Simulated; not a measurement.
Take WSi2 (space group I4/mmm, No. 139; a = 3.2292 Å, c = 7.8702 Å; relaxed with 0.1 eV smearing) as the base. Axes: x, y, z lie along a, b, c of the conventional cell.

(Cell as relaxed with PBE.)

Levels (PAW, earlier PAW set): PBE (420 eV, scalar-relativistic without spin-orbit coupling); PBEsol (420 eV, no spin-orbit coupling).

Each level relaxes its own structure.

```json
[
 {"base": "volume per atom", "PBE": "13.68 Å³", "PBEsol": "13.37 Å³"},
 {"base": "lattice parameter a", "PBE": "3.229 Å", "PBEsol": "3.203 Å"},
 {"base": "band gap", "PBE": "zero", "PBEsol": "zero"}
]
```

Now apply this change: strain tensor (xx, yy, zz, yz, xz, xy) = (+1.29, −0.68, −0.06, +0.01, −0.27, +1.60) %, atoms relaxed at fixed cell.

```csv
quantity,PBE,PBEsol
band gap,zero,zero
"pressure (mean of the normal stresses, compression positive)",-0.8 GPa,-0.8 GPa
energy relative to the base (free energy F),+11 meV/atom,+12 meV/atom
shortest interatomic distance,2.599 Å,2.579 Å
```

PBE's energy relative to the base lies 0.4 meV/atom below PBEsol's; PBE's shortest interatomic distance lies 0.020 Å above PBEsol's (0.8 %); the two agree on the band gap and pressure. Neither level is exact; PBEsol is the comparison here, not a measurement.

Whether these cells are dynamically stable was not tested. The final runs are not spin-polarised.
